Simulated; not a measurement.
Consider SnSe2 in the CdI2 type structure (space group P-3m1, No. 164; a = 3.7936 Å, c = 5.7438 Å; layered, stacked along the Cartesian z axis). Axes: x lies along a and z along c of the hexagonal cell.

Level of theory: PBEsol-D3(BJ) (plane waves to 420 eV, PAW, without spin-orbit coupling).

For the base:

* **Shortest interatomic distance**: 270.4 pm
* **Pressure**: 0.0 GPa

Perturbation: uniaxial strain ε_xx = −3.00 %, all other strain components held at zero; the atoms relax in the strained cell.

### Question
Estimate the effect on the shortest interatomic distance and pressure.

### Answer
The shortest interatomic distance shrinks by 2.7 pm, from 270.4 pm to 267.7 pm; the pressure (mean of the normal stresses, compression positive) goes from zero to 1.9 GPa.

The mesh was chosen for an insulator and is coarse for the gapless case. Whether these cells are dynamically stable was not tested. The final runs are not spin-polarised. Gaps under 0.05 eV, about the width of the smearing, are given as zero.

The program is a quantum-chemistry and plane-wave code.
